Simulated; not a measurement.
The parent structure is TiB₂ (space group P6/mmm, No. 191; a = 3.032 Å, c = 3.224 Å). Axes: x lies along a and z along c of the hexagonal cell.

Structures relaxed with PBE, PAW, 420 eV (no spin-orbit coupling).

Base:

Simulated powder pattern, Cu Kα, λ = 1.54184 Å (kinematic, ideal powder, no thermal factors, no anomalous dispersion; the 10 strongest lines at most, above 2 %, up to 2θ = 90°):

```tsv
2θ (°)	I/Imax (%)	hkl
27.67	20	(001)
34.15	57	(100)
44.50	100	(101)
57.13	9.2	(002)
61.13	22	(110)
68.27	13	(102)
68.38	8.7	(111)
71.92	5.4	(200)
78.69	15	(201)
88.54	15	(112)
```

After one change:

Simulated powder pattern, Cu Kα, λ = 1.54184 Å (kinematic, ideal powder, no thermal factors, no anomalous dispersion; the 10 strongest lines at most, above 2 %, up to 2θ = 90°):

```tsv
2θ (°)	I/Imax (%)
26.72	19
32.97	56
42.93	100
55.05	9.3
58.87	22
65.67	13
65.78	8.9
69.14	5.5
75.57	15
84.84	15
```

Problem. Which of these changes matches the shifts?
A. biaxial strain −4.64 %, plane normal [001], relaxed out of plane
B. biaxial strain −0.84 %, plane normal [001], relaxed out of plane
C. tensor shear ε_yz = −0.99 %
D. isotropic strain +3.48 %

Solution. D, isotropic strain +3.48 %. Its volume per atom is 9.48 Å³ against 8.56 Å³, and its space group is P6/mmm (No. 191).

No phonon test of stability was made. The final runs are not spin-polarised.
